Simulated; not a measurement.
Start from PbSe in the rock salt structure (space group Fm-3m, No. 225; a = 6.218 Å). Axes: x, y, z lie along the cube axes.

All numbers come from plane-wave PAW DFT at the PBE level (unnamed code 420 eV), spin-orbit coupling left out.

Strains are applied to the cell and any free atomic positions relax; under biaxial strain the out-of-plane vector relaxes too.

One change was made to it. Results:

```json
[
 {"quantity": "energy relative to the base (free energy F)", "base": "0 meV/atom", "after": "+16 meV/atom"},
 {"quantity": "volume per atom", "base": "30.05 Å³", "after": "28.72 Å³"},
 {"quantity": "band gap", "base": "0.43 eV", "after": "0.27 eV"}
]
```

What was done to the base?
A) biaxial strain −2.50 %, plane normal [001], relaxed out of plane
B) biaxial strain −3.00 %, plane normal [001], relaxed out of plane
C) biaxial strain −1.00 %, plane normal [001], relaxed out of plane
D) biaxial strain −2.00 %, plane normal [001], relaxed out of plane

A, biaxial strain −2.50 %, plane normal [001], relaxed out of plane. For comparison, the energy relative to the base in the other runs: biaxial strain −2.00 %, plane normal [001], relaxed out of plane gives +10 meV/atom; biaxial strain −3.00 %, plane normal [001], relaxed out of plane gives +24 meV/atom; biaxial strain −1.00 %, plane normal [001], relaxed out of plane gives +2.4 meV/atom.

With Pb present, leaving out spin-orbit coupling can change the band edges. Stability against distortions was not tested. The zero or small gap of PbSe under biaxial strain −2.50 %, plane normal [001], relaxed out of plane and PbSe under biaxial strain −3.00 %, plane normal [001], relaxed out of plane can change with the level of theory.
